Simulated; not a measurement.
The reference is CdGeAs2 in the chalcopyrite structure (space group I-42d, No. 122; a = 6.048 Å, c = 11.488 Å). Axes: x, y, z lie along a, b, c of the conventional cell.

All numbers come from plane-wave PAW DFT at the PBE level (unnamed code 420 eV), no spin-orbit coupling.

Before the change:

| Item | Value |
|---|---|
| Shortest interatomic distance | 2.484 Å |

Perturbation: uniaxial strain ε_xx = −0.75 %, all other strain components held at zero, atoms relaxed at fixed cell.

**Question.** What happens to the stress?

**Answer.** The stress (xx, yy, zz, yz, xz, xy; compression positive) comes out as (0.59, 0.30, 0.32, 0.00, 0.00, 0.00) GPa.

**Question.** What does the calculation give for the energy relative to the base after the change?

**Answer.** The energy goes up by 0.4 meV/atom.

**Question.** Estimate the effect on the shortest interatomic distance.

**Answer.** The shortest interatomic distance decreases by 0.0066 Å, from 2.484 Å to 2.478 Å.

Stability against distortions was not tested.
